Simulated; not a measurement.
A calculation on rutile ZnF₂ returned lattice constant a 4.740 Å, lattice parameter c 3.142 Å, equilibrium volume per atom 11.77 Å³/atom.

For reference: lattice constant a 4.704 Å (measured, room temperature, no zero-point or thermal correction; as tabulated in Kurzydłowski et al. (2020), arXiv:1912.01850); lattice parameter c 3.134 Å (measured, room temperature, not corrected to a static lattice; as tabulated in Kurzydłowski et al. (2020), arXiv:1912.01850).

**Question.** Which level of theory produced these numbers?
A) rVV10
B) r²SCAN
C) HSE06
D) PBE

**Answer.** C, HSE06

The others give: PBE 4.802 Å, 3.174 Å, 12.20 Å³/atom; rVV10 4.764 Å, 3.187 Å, 12.05 Å³/atom; r²SCAN 4.703 Å, 3.127 Å, 11.53 Å³/atom.

Unless a cell is named, each level is at its own relaxed cell (HSE06 11.76, PBE 12.20, r²SCAN 11.53, rVV10 12.05 Å³/atom).

The program's density-functional and Hartree–Fock values are scalar-relativistic unless marked +SOC, with PAW data made under PBE.
